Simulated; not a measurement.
**Variants of one calculation on K2ReF8 (Pnma, 44 atoms in the cell)**

```yaml
crystal:
  lattice:
    - [8.70522, 0.00000, 0.00000]
    - [0.00000, 6.03362, 0.00000]
    - [0.00000, 0.00000, 12.56754]
  atoms:
    - { symbol: K, position: [0.04300, 0.25000, 0.78400] }
    - { symbol: K, position: [0.45700, 0.75000, 0.28400] }
    - { symbol: K, position: [0.54300, 0.25000, 0.71600] }
    - { symbol: K, position: [0.95700, 0.75000, 0.21600] }
    - { symbol: F, position: [0.13000, 0.52000, 0.07000] }
    - { symbol: F, position: [0.37000, 0.48000, 0.57000] }
    - { symbol: F, position: [0.63000, 0.98000, 0.43000] }
    - { symbol: F, position: [0.87000, 0.02000, 0.93000] }
    - { symbol: F, position: [0.87000, 0.48000, 0.93000] }
    - { symbol: F, position: [0.63000, 0.52000, 0.43000] }
    - { symbol: F, position: [0.37000, 0.02000, 0.57000] }
    - { symbol: F, position: [0.13000, 0.98000, 0.07000] }
    - { symbol: F, position: [0.39000, 0.06000, 0.12000] }
    - { symbol: F, position: [0.11000, 0.94000, 0.62000] }
    - { symbol: F, position: [0.89000, 0.44000, 0.38000] }
    - { symbol: F, position: [0.61000, 0.56000, 0.88000] }
    - { symbol: F, position: [0.61000, 0.94000, 0.88000] }
    - { symbol: F, position: [0.89000, 0.06000, 0.38000] }
    - { symbol: F, position: [0.11000, 0.56000, 0.62000] }
    - { symbol: F, position: [0.39000, 0.44000, 0.12000] }
    - { symbol: K, position: [0.16700, 0.25000, 0.44400] }
    - { symbol: K, position: [0.33300, 0.75000, 0.94400] }
    - { symbol: K, position: [0.66700, 0.25000, 0.05600] }
    - { symbol: K, position: [0.83300, 0.75000, 0.55600] }
    - { symbol: Re, position: [0.21700, 0.25000, 0.12200] }
    - { symbol: Re, position: [0.28300, 0.75000, 0.62200] }
    - { symbol: Re, position: [0.71700, 0.25000, 0.37800] }
    - { symbol: Re, position: [0.78300, 0.75000, 0.87800] }
    - { symbol: F, position: [0.78000, 0.25000, 0.52000] }
    - { symbol: F, position: [0.72000, 0.75000, 0.02000] }
    - { symbol: F, position: [0.28000, 0.25000, 0.98000] }
    - { symbol: F, position: [0.22000, 0.75000, 0.48000] }
    - { symbol: F, position: [0.00000, 0.25000, 0.15000] }
    - { symbol: F, position: [0.50000, 0.75000, 0.65000] }
    - { symbol: F, position: [0.50000, 0.25000, 0.35000] }
    - { symbol: F, position: [0.00000, 0.75000, 0.85000] }
    - { symbol: F, position: [0.21500, 0.06000, 0.24000] }
    - { symbol: F, position: [0.28500, 0.94000, 0.74000] }
    - { symbol: F, position: [0.71500, 0.44000, 0.26000] }
    - { symbol: F, position: [0.78500, 0.56000, 0.76000] }
    - { symbol: F, position: [0.78500, 0.94000, 0.76000] }
    - { symbol: F, position: [0.71500, 0.06000, 0.26000] }
    - { symbol: F, position: [0.28500, 0.56000, 0.74000] }
    - { symbol: F, position: [0.21500, 0.44000, 0.24000] }
```

Base run A: PBEsol, default PAW files made with PBE, self-consistent single point.

Its settings: basis.ecutwfc = 30.9 Ry; kpoints.mp_grid.grid = 2 3 1; hamiltonian.xc = pbesol; hamiltonian.pseudopotentials = {kind: paw} (the program's default PAW files); scf.occupations.method = methfessel_paxton; scf.occupations.width = 0.0147 Ry.

The starting cell comes from a database of published, mostly measured structures (it also holds non-ambient and calculated ones), without a prior relaxation at this level. Its lattice was rescaled by a random factor within 2.5 % of one. Spin-orbit coupling is off. Spin polarisation is off, though Re(VI) has one 5d electron and can carry a moment: all runs describe a non-magnetic state, which is probably not the ground state. In the base run, with a pressure of about 7 GPa the cell is away from its equilibrium volume at this level. In the base run, forces exceed 1 eV/Å. The program's pressure includes its estimate of the finite-basis (Pulay) stress. The base mesh looks coarse for a system without a gap (it stands for a supercell whose shortest vector is 13 Å), but at the base smearing the denser mesh of run C changes little.

ΔF is the free energy per atom less that of run A. 

```csv
run,change,ΔF (meV/atom),pressure (GPa),largest force (eV/Å),k-points
A,base,0.00,6.76,2.587,4
B,scf.occupations.width: 0.0147 Ry → 0.0001 Ry,3.2,6.73,2.584,4
C,kpoints.mp_grid.grid: 2 3 1 → 5 7 4,-0.12,6.76,2.587,36
D,scf.convergence.dr2_threshold: default (1e-07 eV) → 1e-05 eV,0.00,6.76,2.587,4
E,kpoints.mp_grid.grid: 2 3 1 → 2 2 1,-0.17,6.75,2.585,4
F,scf.mixing.preconditioner: default (the program chose LDOS) → kerker; scf.mixing.q_tf: default → 0.2,0.00,6.76,2.587,4
G,scf.mixing.algorithm: default (the program chose MSR1) → anderson; scf.mixing.beta: default → 0.02,0.00,6.76,2.587,4
```

Run B against A: The free energy goes up by 3.2 meV/atom, the pressure moves little (6.76 to 6.73 GPa) and the largest force hardly changes (2.587 to 2.584 eV/Å).

Run F against A: The free energy is nearly the same (within 1 meV/atom), the pressure stays at 6.76 GPa and the largest force stays at 2.587 eV/Å.

Keys are those of the program.
